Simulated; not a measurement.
# ZrSiS in the PbFCl type structure (space group P4/nmm, No. 129; a model cell)

Space group P4/nmm, origin choice 1 (No. 129); a = b = 3.5159 Å, c = 8.0300 Å, α = β = γ = 90.00°

```
atom  site  symmetry       x       y       z
----  ----  --------  ------  ------  ------
Zr      2c       4mm  0.5000  0.0000  0.2702
S       2c       4mm  0.0000  0.5000  0.3792
Si      2a      -4m2  0.0000  0.0000  0.0000
```

Computed with PBE-D3(BJ)/PAW, without spin-orbit coupling. k-mesh 13×13×6 (Γ-centred); smearing 0.05 eV (Fermi–Dirac).

```yaml
volume_per_atom: 16.54 Å³
density: 5.06 g/cm³
band_gap: zero
total_energy: -1908.948 eV/atom (σ→0; compares only within this code and set-up)
```

No phonon test of stability was made. All final runs are without spin polarisation. A zero or small gap of ZrSiS can be the functional's error rather than a property of the material.
